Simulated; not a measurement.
**Li: response to strain**

The parent structure is Li in the bcc (W type) structure (space group Im-3m, No. 229; a = 3.435 Å; relaxed with 0.1 eV smearing). Axes: x, y, z lie along the cube axes.

Strains are applied to the cell and any free atomic positions relax; under biaxial strain the out-of-plane vector relaxes too.

Calculations: plane-wave PAW DFT at the PBE level (unnamed code 420 eV), spin-orbit coupling left out.

Notes on the quantities. energy relative to the base: free energy F.

| biaxial strain, plane normal [111], relaxed out of plane (%) | energy relative to the base (meV/atom) |
|---|---|
| -2.5 | 2.6 |
| -2.08 | 1.8 |
| -1.67 | 1.2 |
| -1.25 | 0.7 |
| -0.83 | 0.3 |
| -0.42 | ? |
| 0 | 0.0 |

Task: Fit ΔE = Aε² + Bε³ (ε in %) to the rows shown and predict the withheld row.

Result: Least squares on the printed values gives A = 0.457 and B = 0.017 meV/atom (largest residual 0.0 meV/atom); this predicts 0.1 meV/atom, and the run gives 0.1 meV/atom, in agreement.

No phonon test of stability was made.
